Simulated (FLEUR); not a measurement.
```
CELL_PARAMETERS angstrom
      3.61602     0.00000     0.00000
     -1.80801     3.13156     0.00000
      0.00000     0.00000    16.94002
ATOMIC_POSITIONS crystal
  Ti 0.01878 0.00239 0.49714
  Se 0.34352 0.64962 0.58734
  Se 0.63770 0.34799 0.41552
```

Method: FLEUR with LDA (Perdew-Zunger), all-electron FLAPW (FLEUR, film geometry), scalar-relativistic valence.

The set-up and first iterations of a FLEUR log for a sheet of TiSe2 (3 atoms in the cell):

```
      Welcome to FLEUR        (www.flapw.de)
      MaX-Release 8.1          (www.max-centre.eu)

 ========== k-point set info ==========
 Selected k-point list: default-1
 k-point list type: mesh
 6 x 6 x 1
 Number of k points: 20

 ------------Calculation Setup---------------------------
           1           2           4           5          10          20
 Number of basis functions:          622
 Iteration:     1   Distance:       8.31937371 me/bohr^3
 Iteration:     2   Distance:       7.47054854 me/bohr^3
 Iteration:     3   Distance:       4.59399828 me/bohr^3
 Iteration:     4   Distance:       6.62327459 me/bohr^3
 Iteration:     5   Distance:       1.42886190 me/bohr^3
```

Task: Will this run converge, and how will it end?

Result: The run converged in 34 iterations. Convergence of the loop says nothing yet on basis, mesh or lower states. It ends on: total energy -155275.6300 eV; Fermi level (on the code's own zero) -5.80 eV. The log goes on:

```
   [... 25 lines left out ...]
 Iteration:    31   Distance:       0.00004669 me/bohr^3
 Iteration:    32   Distance:       0.00003117 me/bohr^3
 Iteration:    33   Distance:       0.00001969 me/bohr^3
 Iteration:    34   Distance:       0.00000520 me/bohr^3
 Reset of history
 Run finished successfully
 Stop message:
   Structural relaxation: new displacements generated

[file out, last iteration]
             iter=     35
[...]
          vacuum :                            -0.0012512389
 9990nmzxy=  100
 9992nmzdiff=  153
 9992nmzdiff=  153
          vacuum :                            -0.0144084439
          total density-effective poten   -9.1728702476E+03
          vacuum :                            -0.0101252072
          total charge density-energy d   -2.1001982145E+02
 Updated energy parameters for spin:           1
[...]
 fermi energy and band-weighting factors:
    0.135154    0.211581

[...]
FERMIE:
          first approx. to ef    (T=0)  :  -0.213522 htr   (energy of the highest occ. eigenvalue)
          number of occ. states  (T=0)  :        440
          first approx. to seigv (T=0)  : -58.748818 htr
          sum of weights of occ. states :  22.000000
          sum of semicore charge        :   0.000000 e
   [... lines left out ...]
          total moment                 =     0.00000
 Direct bandgap for spin            1 :    1.8047782439651328E-002  Htr
 ---->    free energy=                     -5706.2741521057 htr
   [... lines left out ...]
 ---->    total electron energy=           -5706.2741521057 htr
 ***** TOTAL FORCES ON ATOMS *****
 TOTAL FORCE FOR ATOM TYPE=  1  X=  0.120   Y=  0.014   Z= -0.137
                       FX_TOT=-0.004803 FY_TOT=-0.002090 FZ_TOT= 0.018899
 TOTAL FORCE FOR ATOM TYPE=  2  X=  3.544   Y= -2.073   Z=  2.750
                       FX_TOT=-0.009751 FY_TOT= 0.004775 FZ_TOT=-0.005474
 TOTAL FORCE FOR ATOM TYPE=  3  X= -3.665   Y=  2.059   Z= -2.750
                       FX_TOT= 0.014556 FY_TOT=-0.002685 FZ_TOT=-0.013578
```

The starting cell was generated: these elements placed on a structure prototype, without a prior relaxation; it need not be a known phase or ordering of this composition. Its atoms were displaced at random. Spin polarisation is off, so a magnetic state, if there is one, cannot be reached. Values depend on the basis (sphere radii, cutoffs, local orbitals), which need not be converged. The log's line on a gap gives a spacing of levels on this mesh, which the program prints for metals too.

FLEUR gives forces in its relaxation mode, with a further iteration, so its stop message speaks of a relaxation.

The run was DFT, LDA (Perdew-Zunger), all-electron FLAPW (FLEUR, film geometry), scalar-relativistic valence. Main settings of its input:

- Kmax = 3.9 1/bohr
- GmaxXC = 11.7 1/bohr
- xcFunctional = pz
- jspins = 1
- l_soc = F
- mode = gauss
- fermiSmearingEnergy = 0.00183747 Htr
- mesh (inpgen div1-3) = 6 6 1
- inpgen gamma flag = true
- Gmax = 11.7 1/bohr
- numbands = 0
- maxIterBroyd = 25
